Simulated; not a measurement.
This concerns the energy of the reaction as written. Reaction: cell B → cell A + 1/2 O2 (gas). The sign is products less reactants.

Cell A: a periodic cell of Al2O3 (corundum, R-3c) with one neutral oxygen vacancy, composition Al48O71, 80.1 Å² in cross-section and 13.1 Å long, its in-plane vectors held at the host's; spin state with PBE: run without spin, k-point mesh 3×3×2.
```yaml
crystal:
  lattice:
    - [9.61749, 0.00000, 0.00000]
    - [-4.80874, 8.32899, 0.00374]
    - [0.00000, 0.00589, 13.11871]
  atoms:
    - { symbol: Al, position: [0.99988, 0.99988, 0.14788] }
    - { symbol: Al, position: [0.33279, 0.15740, 0.18967] }
    - { symbol: Al, position: [0.16691, 0.33284, 0.01913] }
    - { symbol: Al, position: [0.16633, 0.33348, 0.31449] }
    - { symbol: Al, position: [0.33352, 0.16713, 0.48124] }
    - { symbol: Al, position: [0.16674, 0.33360, 0.51878] }
    - { symbol: Al, position: [0.00000, 0.00012, 0.35212] }
    - { symbol: Al, position: [0.00010, 0.00011, 0.64783] }
    - { symbol: Al, position: [0.16662, 0.33314, 0.81462] }
    - { symbol: Al, position: [0.99999, 0.99989, 0.85217] }
    - { symbol: Al, position: [0.33321, 0.16656, 0.68547] }
    - { symbol: Al, position: [0.33288, 0.16672, 0.98248] }
    - { symbol: O, position: [0.48635, 0.16527, 0.08351] }
    - { symbol: O, position: [0.99981, 0.34741, 0.24994] }
    - { symbol: O, position: [0.33252, 0.31805, 0.08335] }
    - { symbol: O, position: [0.15220, 0.15263, 0.25025] }
    - { symbol: O, position: [0.17953, 0.01206, 0.08359] }
    - { symbol: O, position: [0.18035, 0.16701, 0.58340] }
    - { symbol: O, position: [0.31974, 0.33381, 0.41680] }
    - { symbol: O, position: [0.33315, 0.01361, 0.58307] }
    - { symbol: O, position: [0.16675, 0.48705, 0.41653] }
    - { symbol: O, position: [0.48658, 0.31985, 0.58320] }
    - { symbol: O, position: [0.01357, 0.18057, 0.41669] }
    - { symbol: O, position: [0.01357, 0.33326, 0.91673] }
    - { symbol: O, position: [0.15301, 0.00000, 0.75000] }
    - { symbol: O, position: [0.16635, 0.17982, 0.91680] }
    - { symbol: O, position: [0.99997, 0.15311, 0.75003] }
    - { symbol: O, position: [0.31970, 0.48612, 0.91661] }
    - { symbol: O, position: [0.34697, 0.34684, 0.75001] }
    - { symbol: Al, position: [0.99977, 0.50001, 0.14788] }
    - { symbol: Al, position: [0.33285, 0.66628, 0.18529] }
    - { symbol: Al, position: [0.16639, 0.83287, 0.01876] }
    - { symbol: Al, position: [0.17539, 0.84260, 0.31033] }
    - { symbol: Al, position: [0.33340, 0.66661, 0.48127] }
    - { symbol: Al, position: [0.16616, 0.83328, 0.51752] }
    - { symbol: Al, position: [0.00093, 0.50305, 0.35229] }
    - { symbol: Al, position: [0.00032, 0.50039, 0.64777] }
    - { symbol: Al, position: [0.16665, 0.83344, 0.81453] }
    - { symbol: Al, position: [0.99999, 0.49992, 0.85212] }
    - { symbol: Al, position: [0.33341, 0.66685, 0.68550] }
    - { symbol: Al, position: [0.33316, 0.66593, 0.98103] }
    - { symbol: O, position: [0.34660, 0.49983, 0.24998] }
    - { symbol: O, position: [0.48592, 0.66619, 0.08354] }
    - { symbol: O, position: [0.99957, 0.84737, 0.24975] }
    - { symbol: O, position: [0.33309, 0.82027, 0.08408] }
    - { symbol: O, position: [0.15370, 0.65439, 0.24962] }
    - { symbol: O, position: [0.18008, 0.51352, 0.08322] }
    - { symbol: O, position: [0.18060, 0.66710, 0.58309] }
    - { symbol: O, position: [0.32108, 0.83473, 0.41649] }
    - { symbol: O, position: [0.33346, 0.51378, 0.58330] }
    - { symbol: O, position: [0.16747, 0.98794, 0.41641] }
    - { symbol: O, position: [0.48663, 0.81998, 0.58328] }
    - { symbol: O, position: [0.01447, 0.68195, 0.41665] }
    - { symbol: O, position: [0.01334, 0.83299, 0.91660] }
    - { symbol: O, position: [0.15314, 0.50004, 0.74999] }
    - { symbol: O, position: [0.16673, 0.68015, 0.91680] }
    - { symbol: O, position: [0.00013, 0.65316, 0.74999] }
    - { symbol: O, position: [0.31955, 0.98639, 0.91693] }
    - { symbol: O, position: [0.34688, 0.84696, 0.75005] }
    - { symbol: Al, position: [0.50135, 0.99989, 0.14718] }
    - { symbol: Al, position: [0.83373, 0.16695, 0.18535] }
    - { symbol: Al, position: [0.66679, 0.33339, 0.01873] }
    - { symbol: Al, position: [0.66656, 0.33372, 0.31471] }
    - { symbol: Al, position: [0.83378, 0.16739, 0.48120] }
    - { symbol: Al, position: [0.66723, 0.33407, 0.51897] }
    - { symbol: Al, position: [0.50146, 0.00011, 0.35282] }
    - { symbol: Al, position: [0.49973, 0.00006, 0.64774] }
    - { symbol: Al, position: [0.66656, 0.33315, 0.81450] }
    - { symbol: Al, position: [0.49968, 0.99994, 0.85226] }
    - { symbol: Al, position: [0.83331, 0.16673, 0.68554] }
    - { symbol: Al, position: [0.83343, 0.16641, 0.98098] }
    - { symbol: O, position: [0.84610, 0.00000, 0.25000] }
    - { symbol: O, position: [0.98614, 0.16642, 0.08338] }
    - { symbol: O, position: [0.49931, 0.34561, 0.25038] }
    - { symbol: O, position: [0.83293, 0.31930, 0.08358] }
    - { symbol: O, position: [0.65086, 0.15209, 0.25011] }
    - { symbol: O, position: [0.68054, 0.01324, 0.08331] }
    - { symbol: O, position: [0.68018, 0.16684, 0.58315] }
    - { symbol: O, position: [0.81974, 0.33381, 0.41646] }
    - { symbol: O, position: [0.83346, 0.01390, 0.58337] }
    - { symbol: O, position: [0.66656, 0.48648, 0.41678] }
    - { symbol: O, position: [0.98648, 0.32005, 0.58330] }
    - { symbol: O, position: [0.51283, 0.17973, 0.41592] }
    - { symbol: O, position: [0.51350, 0.33290, 0.91691] }
    - { symbol: O, position: [0.65295, 0.00000, 0.75000] }
    - { symbol: O, position: [0.66665, 0.18002, 0.91672] }
    - { symbol: O, position: [0.49992, 0.15304, 0.74995] }
    - { symbol: O, position: [0.81967, 0.48622, 0.91670] }
    - { symbol: O, position: [0.84690, 0.34693, 0.74999] }
    - { symbol: Al, position: [0.49788, 0.49695, 0.14771] }
    - { symbol: Al, position: [0.83285, 0.66652, 0.18551] }
    - { symbol: Al, position: [0.66639, 0.83261, 0.01880] }
    - { symbol: Al, position: [0.66679, 0.83305, 0.31465] }
    - { symbol: Al, position: [0.83407, 0.66716, 0.48087] }
    - { symbol: Al, position: [0.66701, 0.83359, 0.51902] }
    - { symbol: Al, position: [0.49976, 0.49999, 0.35212] }
    - { symbol: Al, position: [0.50007, 0.50008, 0.64788] }
    - { symbol: Al, position: [0.66658, 0.83327, 0.81446] }
    - { symbol: Al, position: [0.49993, 0.49961, 0.85223] }
    - { symbol: Al, position: [0.83348, 0.66686, 0.68538] }
    - { symbol: Al, position: [0.83314, 0.66640, 0.98122] }
    - { symbol: O, position: [0.84677, 0.50017, 0.25002] }
    - { symbol: O, position: [0.98593, 0.66619, 0.08320] }
    - { symbol: O, position: [0.49877, 0.84791, 0.24989] }
    - { symbol: O, position: [0.83300, 0.81943, 0.08331] }
    - { symbol: O, position: [0.65240, 0.65259, 0.25006] }
    - { symbol: O, position: [0.67970, 0.51295, 0.08347] }
    - { symbol: O, position: [0.68030, 0.66674, 0.58327] }
    - { symbol: O, position: [0.81972, 0.83358, 0.41662] }
    - { symbol: O, position: [0.83359, 0.51388, 0.58339] }
    - { symbol: O, position: [0.66730, 0.98676, 0.41669] }
    - { symbol: O, position: [0.98653, 0.82018, 0.58320] }
    - { symbol: O, position: [0.51362, 0.68070, 0.41642] }
    - { symbol: O, position: [0.51333, 0.83316, 0.91685] }
    - { symbol: O, position: [0.65310, 0.49996, 0.75001] }
    - { symbol: O, position: [0.66643, 0.67995, 0.91670] }
    - { symbol: O, position: [0.49996, 0.65307, 0.75001] }
    - { symbol: O, position: [0.81956, 0.98610, 0.91663] }
    - { symbol: O, position: [0.84686, 0.84689, 0.74997] }
```

Cell B: the perfect crystal of Al2O3 (corundum, R-3c) without the vacancy, composition Al48O72, 3.87 g/cm³, with a, b and their angle held at those relaxed with PBE; spin state with PBE: run without spin, k-point mesh 3×3×2.
```yaml
crystal:
  lattice:
    - [9.61749, 0.00000, 0.00000]
    - [-4.80874, 8.32899, 0.00000]
    - [0.00000, 0.00000, 13.12345]
  atoms:
    - { symbol: Al, position: [0.00000, 0.00000, 0.14790] }
    - { symbol: Al, position: [0.33333, 0.16667, 0.18543] }
    - { symbol: Al, position: [0.16667, 0.33333, 0.01877] }
    - { symbol: Al, position: [0.16667, 0.33333, 0.31457] }
    - { symbol: Al, position: [0.33333, 0.16667, 0.48123] }
    - { symbol: Al, position: [0.16667, 0.33333, 0.51877] }
    - { symbol: Al, position: [0.00000, 0.00000, 0.35210] }
    - { symbol: Al, position: [0.00000, 0.00000, 0.64790] }
    - { symbol: Al, position: [0.16667, 0.33333, 0.81457] }
    - { symbol: Al, position: [0.00000, 0.00000, 0.85210] }
    - { symbol: Al, position: [0.33333, 0.16667, 0.68543] }
    - { symbol: Al, position: [0.33333, 0.16667, 0.98123] }
    - { symbol: O, position: [0.34693, 0.00000, 0.25000] }
    - { symbol: O, position: [0.48640, 0.16667, 0.08333] }
    - { symbol: O, position: [0.00000, 0.34693, 0.25000] }
    - { symbol: O, position: [0.33333, 0.31974, 0.08333] }
    - { symbol: O, position: [0.15307, 0.15307, 0.25000] }
    - { symbol: O, position: [0.18026, 0.01360, 0.08333] }
    - { symbol: O, position: [0.18026, 0.16667, 0.58333] }
    - { symbol: O, position: [0.31974, 0.33333, 0.41667] }
    - { symbol: O, position: [0.33333, 0.01360, 0.58333] }
    - { symbol: O, position: [0.16667, 0.48640, 0.41667] }
    - { symbol: O, position: [0.48640, 0.31974, 0.58333] }
    - { symbol: O, position: [0.01360, 0.18026, 0.41667] }
    - { symbol: O, position: [0.01360, 0.33333, 0.91667] }
    - { symbol: O, position: [0.15307, 0.00000, 0.75000] }
    - { symbol: O, position: [0.16667, 0.18026, 0.91667] }
    - { symbol: O, position: [0.00000, 0.15307, 0.75000] }
    - { symbol: O, position: [0.31974, 0.48640, 0.91667] }
    - { symbol: O, position: [0.34693, 0.34693, 0.75000] }
    - { symbol: Al, position: [0.00000, 0.50000, 0.14790] }
    - { symbol: Al, position: [0.33333, 0.66667, 0.18543] }
    - { symbol: Al, position: [0.16667, 0.83333, 0.01877] }
    - { symbol: Al, position: [0.16667, 0.83333, 0.31457] }
    - { symbol: Al, position: [0.33333, 0.66667, 0.48123] }
    - { symbol: Al, position: [0.16667, 0.83333, 0.51877] }
    - { symbol: Al, position: [0.00000, 0.50000, 0.35210] }
    - { symbol: Al, position: [0.00000, 0.50000, 0.64790] }
    - { symbol: Al, position: [0.16667, 0.83333, 0.81457] }
    - { symbol: Al, position: [0.00000, 0.50000, 0.85210] }
    - { symbol: Al, position: [0.33333, 0.66667, 0.68543] }
    - { symbol: Al, position: [0.33333, 0.66667, 0.98123] }
    - { symbol: O, position: [0.34693, 0.50000, 0.25000] }
    - { symbol: O, position: [0.48640, 0.66667, 0.08333] }
    - { symbol: O, position: [0.00000, 0.84693, 0.25000] }
    - { symbol: O, position: [0.33333, 0.81974, 0.08333] }
    - { symbol: O, position: [0.15307, 0.65307, 0.25000] }
    - { symbol: O, position: [0.18026, 0.51360, 0.08333] }
    - { symbol: O, position: [0.18026, 0.66667, 0.58333] }
    - { symbol: O, position: [0.31974, 0.83333, 0.41667] }
    - { symbol: O, position: [0.33333, 0.51360, 0.58333] }
    - { symbol: O, position: [0.16667, 0.98640, 0.41667] }
    - { symbol: O, position: [0.48640, 0.81974, 0.58333] }
    - { symbol: O, position: [0.01360, 0.68026, 0.41667] }
    - { symbol: O, position: [0.01360, 0.83333, 0.91667] }
    - { symbol: O, position: [0.15307, 0.50000, 0.75000] }
    - { symbol: O, position: [0.16667, 0.68026, 0.91667] }
    - { symbol: O, position: [0.00000, 0.65307, 0.75000] }
    - { symbol: O, position: [0.31974, 0.98640, 0.91667] }
    - { symbol: O, position: [0.34693, 0.84693, 0.75000] }
    - { symbol: Al, position: [0.50000, 0.00000, 0.14790] }
    - { symbol: Al, position: [0.83333, 0.16667, 0.18543] }
    - { symbol: Al, position: [0.66667, 0.33333, 0.01877] }
    - { symbol: Al, position: [0.66667, 0.33333, 0.31457] }
    - { symbol: Al, position: [0.83333, 0.16667, 0.48123] }
    - { symbol: Al, position: [0.66667, 0.33333, 0.51877] }
    - { symbol: Al, position: [0.50000, 0.00000, 0.35210] }
    - { symbol: Al, position: [0.50000, 0.00000, 0.64790] }
    - { symbol: Al, position: [0.66667, 0.33333, 0.81457] }
    - { symbol: Al, position: [0.50000, 0.00000, 0.85210] }
    - { symbol: Al, position: [0.83333, 0.16667, 0.68543] }
    - { symbol: Al, position: [0.83333, 0.16667, 0.98123] }
    - { symbol: O, position: [0.84693, 0.00000, 0.25000] }
    - { symbol: O, position: [0.98640, 0.16667, 0.08333] }
    - { symbol: O, position: [0.50000, 0.34693, 0.25000] }
    - { symbol: O, position: [0.83333, 0.31974, 0.08333] }
    - { symbol: O, position: [0.65307, 0.15307, 0.25000] }
    - { symbol: O, position: [0.68026, 0.01360, 0.08333] }
    - { symbol: O, position: [0.68026, 0.16667, 0.58333] }
    - { symbol: O, position: [0.81974, 0.33333, 0.41667] }
    - { symbol: O, position: [0.83333, 0.01360, 0.58333] }
    - { symbol: O, position: [0.66667, 0.48640, 0.41667] }
    - { symbol: O, position: [0.98640, 0.31974, 0.58333] }
    - { symbol: O, position: [0.51360, 0.18026, 0.41667] }
    - { symbol: O, position: [0.51360, 0.33333, 0.91667] }
    - { symbol: O, position: [0.65307, 0.00000, 0.75000] }
    - { symbol: O, position: [0.66667, 0.18026, 0.91667] }
    - { symbol: O, position: [0.50000, 0.15307, 0.75000] }
    - { symbol: O, position: [0.81974, 0.48640, 0.91667] }
    - { symbol: O, position: [0.84693, 0.34693, 0.75000] }
    - { symbol: Al, position: [0.50000, 0.50000, 0.14790] }
    - { symbol: Al, position: [0.83333, 0.66667, 0.18543] }
    - { symbol: Al, position: [0.66667, 0.83333, 0.01877] }
    - { symbol: Al, position: [0.66667, 0.83333, 0.31457] }
    - { symbol: Al, position: [0.83333, 0.66667, 0.48123] }
    - { symbol: Al, position: [0.66667, 0.83333, 0.51877] }
    - { symbol: Al, position: [0.50000, 0.50000, 0.35210] }
    - { symbol: Al, position: [0.50000, 0.50000, 0.64790] }
    - { symbol: Al, position: [0.66667, 0.83333, 0.81457] }
    - { symbol: Al, position: [0.50000, 0.50000, 0.85210] }
    - { symbol: Al, position: [0.83333, 0.66667, 0.68543] }
    - { symbol: Al, position: [0.83333, 0.66667, 0.98123] }
    - { symbol: O, position: [0.84693, 0.50000, 0.25000] }
    - { symbol: O, position: [0.98640, 0.66667, 0.08333] }
    - { symbol: O, position: [0.50000, 0.84693, 0.25000] }
    - { symbol: O, position: [0.83333, 0.81974, 0.08333] }
    - { symbol: O, position: [0.65307, 0.65307, 0.25000] }
    - { symbol: O, position: [0.68026, 0.51360, 0.08333] }
    - { symbol: O, position: [0.68026, 0.66667, 0.58333] }
    - { symbol: O, position: [0.81974, 0.83333, 0.41667] }
    - { symbol: O, position: [0.83333, 0.51360, 0.58333] }
    - { symbol: O, position: [0.66667, 0.98640, 0.41667] }
    - { symbol: O, position: [0.98640, 0.81974, 0.58333] }
    - { symbol: O, position: [0.51360, 0.68026, 0.41667] }
    - { symbol: O, position: [0.51360, 0.83333, 0.91667] }
    - { symbol: O, position: [0.65307, 0.50000, 0.75000] }
    - { symbol: O, position: [0.66667, 0.68026, 0.91667] }
    - { symbol: O, position: [0.50000, 0.65307, 0.75000] }
    - { symbol: O, position: [0.81974, 0.98640, 0.91667] }
    - { symbol: O, position: [0.84693, 0.84693, 0.75000] }
```

Reference: an isolated O2 molecule (triplet) in a box of 11 × 11 × 13 Å.

Plane-wave PAW calculations with the program, its default PAW set, cutoff 420 eV, 500 eV for r2SCAN. The structures are at rest with PBE, within the held lattices; other levels are single points on them. HSE06 runs on coarser k-point meshes, mended by the PBE difference between the two meshes. Neutral cells; Fermi-Dirac smearing of at most 0.05 eV in the solids, energies taken to zero width. The lattices are those relaxed with PBE or held as stated, so at other levels the solids can be strained, which adds to the spread. Larger cells are relaxed from a start prepared with the learned potential CHGNet, on a coarser mesh till forces fall under 0.03 eV/Å, which some starts already meet. A dispersion term (D3(BJ), or D4 for r2SCAN) was computed beside these levels and is taken off wherever the name lacks it. Static lattices, no vibrational contributions. Cells are local rest points, mostly with their start's symmetry. Values are for these cell sizes. Cell A has symmetry C2 within 0.02 Å and got no random move, so less symmetric positions, which may lie lower, weren't tried. Cell B has symmetry R-3c within 0.02 Å and got no random move, so less symmetric positions, which may lie lower, weren't tried.

**Question.** Give the value at the level r2SCAN.

**Answer.** 7.49 eV, for cell B → cell A + 1/2 O2 (gas).

**Question.** How does the value move with the functional?

**Answer.** 
```
Method  value (eV)  less r2SCAN
------  ----------  -----------
PBE           6.72        -0.77
HSE06         7.17        -0.32
```

The levels shown span 0.77 eV, from PBE (6.72) to r2SCAN (7.49).
